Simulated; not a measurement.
End structure of O on the 1x1 (110) surface of zinc-blende GaAs (cut with top plane As + Ga), one in a 2x1 cell, started at the site 'top Ga':

```xyz
21
Lattice="8.1256 0.0000 0.0000 0.0000 5.7457 0.0000 0.0000 0.0000 27.5000" Properties=species:S:1:pos:R:3 pbc="T T T"
As     0.0000     4.3789     9.4555
As     4.0628     4.3789     9.4555
Ga     2.0314     3.1768    10.1415
Ga     6.0942     3.1768    10.1415
As     2.0314     1.3033    11.7237
As     6.0942     1.3033    11.7237
Ga     0.0000    -0.1442    11.6457
Ga     4.0628    -0.1442    11.6457
As     0.0059     4.2278    13.7638
As     4.0569     4.2278    13.7638
Ga     2.0314     2.7680    13.7416
Ga     6.0942     2.7836    13.7303
As     2.0314     1.1920    15.7175
As     6.0942     1.2844    15.7012
Ga    -0.0607    -0.2199    15.9348
Ga     4.1235    -0.2199    15.9348
As    -0.1873     4.4816    18.1795
As     4.2501     4.4816    18.1795
Ga     2.0314     2.9342    17.3620
Ga     6.0942     3.0874    17.3265
O      2.0314     4.1175    18.6853
```

Set-up: 21 atoms, 8.6 Å thick at the start under the adsorbate (thin: gaps and levels are the slab's own); mesh 2x3x1; 0.01 eV smearing; dipole correction on; single point; on the structure that PBE left under its start's symmetry; spin-polarised, no spin-orbit, no U, no dispersion correction. The starting moment vanished. The program's check for a lower electronic state was not made.

A negative adsorption energy means that the adsorbate is more stable on the surface than in its reference.

Q: What is the computed change of the step from the bottom to the top vacuum level, against the clean slab (HSE06, at the PBE geometry and the start's symmetry)?

A: 0.68 eV

Q: Estimate the adsorption energy against ½ O2(g) at the same level that HSE06, at the PBE geometry and the start's symmetry returns for this input.

A: 1.15 eV
